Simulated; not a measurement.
## H on the 1x1 (110) surface of bcc Ta, one in a 1x1 cell, started at the site 'hollow Ta-Ta-Ta'

Computed with PBE (plane waves to 420 eV, PAW).

Slab: 5 atoms, 6.8 Å thick at the start under the adsorbate (thin: gaps and levels are the slab's own); k 10x10x1, smearing 0.1 eV, dipole-corrected; 2 atoms held, the rest relaxed; held to the start's symmetry, so lower structures may exist; no spin, no spin-orbit, no U, no dispersion correction. At the end it is bonded to 3 Ta. In PBE it is, or lies within 0.03 eV of, the lowest of the starts that converged.

```json
{
  "adsorption energy against ½ H2(g)": "-0.96 eV",
  "work_function_of_the_top_face": "4.33 eV",
  "change_of_the_work_function": "-0.44 eV",
  "change_of_the_step_from_the_bottom_to_the_top_vacuum_level_against_the_clean_slab": "-0.40 eV",
  "energy_released_by_relaxation": "0.039 eV",
  "height of the binding atom over the mean of the host atoms within 0.3 Å of the top one": "1.039 Å",
  "distances from the binding atom to the host atoms of the cell, each counted once at its nearest periodic image (the 3 bonded Ta are images of one atom)": "Ta at 1.97 Å, Ta at 3.42 Å, Ta at 5.96 Å",
  "largest_move_of_a_host_atom": "0.09 Å",
  "cost": "roughly 70 core-seconds"
}
```

A negative adsorption energy means that the adsorbate is more stable on the surface than in its reference.
